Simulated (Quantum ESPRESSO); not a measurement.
## Relaxation of cell and atoms of SiO2 (Im-3m, 18 atoms in the cell) at several settings

```xyz
18
Lattice="-4.4446 4.4446 4.4446 4.4446 -4.4446 4.4446 4.4446 4.4446 -4.4446" Properties=species:S:1:pos:R:3 pbc="T T T"
Si     2.2223     4.4446     0.0000
Si     2.2223     0.0000     4.4446
Si     4.4446     2.2223     0.0000
Si     0.0000     2.2223     4.4446
Si     0.0000     4.4446     2.2223
Si     4.4446     0.0000     2.2223
O      1.3110     4.4446    -1.3110
O     -1.3110     4.4446     1.3110
O      4.4446     1.3110    -1.3110
O      4.4446    -1.3110     1.3110
O      3.1336     0.0000     3.1336
O      1.3110     4.4446     1.3110
O      0.0000     3.1336     3.1336
O      4.4446     1.3110     1.3110
O     -1.3110     1.3110     4.4446
O      1.3110    -1.3110     4.4446
O      3.1336     3.1336     0.0000
O      1.3110     1.3110     4.4446
```

Base: Quantum ESPRESSO with LDA (PZ), GBRV 1.5 ultrasoft (LDA) pseudopotentials. Its settings: ecutwfc = 40 Ry; ecutrho = 200 Ry; occupations = smearing; smearing = fd; degauss = 0.0036749 Ry; potentials = {Si: si_lda_v1.uspp.F.UPF, O: o_lda_v1.2.uspp.F.UPF}; K_POINTS = automatic 2 2 2 0 0 0; conv_thr = 1e-10 Ry; mixing_beta = 0.3. Starting volume 19.51 Å³ per atom.

Each line gives the change from the base single point and the result:

- calculation: scf → vc-relax; tprnfor: true → default; tstress: true → default; press: default → 50 kbar: pressure 4.99 GPa; final cell a = 7.612 Å, b = 7.612 Å, c = 7.612 Å, α = 109.47°, β = 109.47°, γ = 109.47°; final volume per atom 18.87 Å³; relaxation steps 6; free energy against the base single point 11.8 meV/atom.
- calculation: scf → vc-relax; tprnfor: true → default; tstress: true → default; ecutwfc: 40 Ry → 24 Ry; ecutrho: 200 Ry → 120 Ry: pressure -12.72 GPa; largest force (vector length) 0.024 eV/Å; final cell a = 7.3733 Å, b = 7.3733 Å, c = 7.3733 Å, α = 109.47°, β = 109.47°, γ = 109.47°; final volume per atom 17.14 Å³; relaxation steps 7; free energy against the base single point 781.0 meV/atom. These values are artefacts of the low cutoff: 24 Ry is far from converged here, so the stress that drives the cell is wrong and the cell shrinks too far. The target pressure was zero; the printed pressure and energy come from a last run with the plane-wave basis rebuilt for the final cell. The energy difference mostly reflects the change of cutoff, not of structure.

Both relaxations kept the Im-3m symmetry, so tilts of the SiO4 tetrahedra that break it were not tried. The starting cell comes from a database of computed structures (which also holds hypothetical and non-ambient phases and stackings), without a prior relaxation at this level. Its lattice was rescaled by a random factor within 2.5 % of one.
